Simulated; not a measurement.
Consider Bi$_{2}$Te$_{3}$ in the Bi2Te3 type structure (space group R-3m, No. 166; a = 4.387 Å, c = 30.286 Å (hexagonal axes)).

All numbers come from PBE-D3(BJ) (PAW, scalar-relativistic without spin-orbit coupling).

For the base:

The density is 7.90 g/cm³. The band gap is 0.26 eV. The shortest interatomic distance is 3.068 Å.

Modification: the layers are restacked (one layer a cell, next layer not shifted, start P-3m1; a/√3 is a third of the long diagonal of a hexagonal layer's cell, and shifts in brackets are in units of the in-plane vectors) and relaxed.

Starting cell:

```xyz
5
Lattice="-2.1936 -3.7994 0.0000 -2.1936 3.7994 0.0000 0.0000 0.0000 -10.0953" Properties=species:S:1:pos:R:3 pbc="T T T"
Te    -2.1936     1.2665     0.0000
Bi    -2.1936    -1.2665    -8.3637
Te     0.0000     0.0000    -6.3402
Bi    -2.1936     1.2665    -4.3167
Te    -2.1936    -1.2665    -2.5852
```

How does this affect the energy relative to the base?

The energy rises by 16 meV/atom.

What does the calculation give for the density after the change?

The density decreases by 0.21 g/cm³ (7.90 g/cm³ → 7.69 g/cm³).

What happens to the band gap?

The band gap rises by 0.23 eV, from 0.26 eV to 0.49 eV.

Predict the new shortest interatomic distance.

The shortest interatomic distance drops by 0.008 Å to 3.060 Å.

With Bi and Te present, leaving out spin-orbit coupling can change the band edges. Stability against distortions was not tested. Bi2Te3 is a narrow-gap semiconductor in reality too, and spin-orbit coupling inverts its band edges at Γ, so the gaps here are not those to expect in a measurement.
